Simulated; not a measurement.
Zone-centre phonon calculation of In₂Ni₃S₂ (R-3m, 7 atoms in the cell) at several settings

```yaml
crystal:
  lattice:
    - [2.68884, 1.55240, 4.49403]
    - [-2.68884, 1.55240, 4.49403]
    - [0.00000, -3.10480, 4.49403]
  atoms:
    - { symbol: In, position: [0.50000, 0.50000, 0.50000] }
    - { symbol: In, position: [0.00000, 0.00000, 0.00000] }
    - { symbol: Ni, position: [0.50000, 0.00000, 0.00000] }
    - { symbol: Ni, position: [0.00000, 0.50000, 0.00000] }
    - { symbol: Ni, position: [0.00000, 0.00000, 0.50000] }
    - { symbol: S, position: [0.72308, 0.72308, 0.72308] }
    - { symbol: S, position: [0.27692, 0.27692, 0.27692] }
```

Base: PBEsol, default PAW files made with PBE run with an electronic-structure code. Its settings: basis.ecutwfc = 420 eV; kpoints.mp_grid.grid = 5 5 5; hamiltonian.xc = pbesol; hamiltonian.pseudopotentials = {kind: paw} (the program's default PAW files); scf.occupations.method = methfessel_paxton; scf.occupations.width = 0.136 eV. Starting volume 16.08 Å³ per atom.

Each line gives the change from the base single point and the result:

- hamiltonian.xc: pbesol → lda; scf.convergence.dr2_threshold: default (1e-07 eV for the single point, 1e-11 eV for phonons) → 0.0001 eV; phonons.method: default → dfpt [DFT, LDA (PW92), plane waves, default PAW files made with PBE]: zone-centre frequencies (cm⁻¹; negative means imaginary) 0, 0, 0, 57, 79, 79, 123, 123, 131, 131, 131, 144, 201, 201, 218, 283, 283, 348, 348, 382, 385.
- hamiltonian.xc: pbesol → lda; phonons.method: default → dfpt [DFT, LDA (PW92), plane waves, default PAW files made with PBE]: zone-centre frequencies (cm⁻¹; negative means imaginary) 0, 0, 0, 57, 79, 79, 123, 123, 131, 131, 131, 144, 201, 201, 218, 283, 283, 348, 348, 382, 385.

The starting cell comes from a database of computed structures (which also holds hypothetical and non-ambient phases and stackings), without a prior relaxation at this level. Spin polarisation is off, so a magnetic state, if there is one, cannot be reached.

Frequencies belong to this unrelaxed cell. It comes out metallic, so free carriers screen the long-range field and there is no LO-TO splitting to add.

Left out of this page: 1 run of the series outside the window shown, repeating another row's setting, or not comparable.

Keys are those of the program.
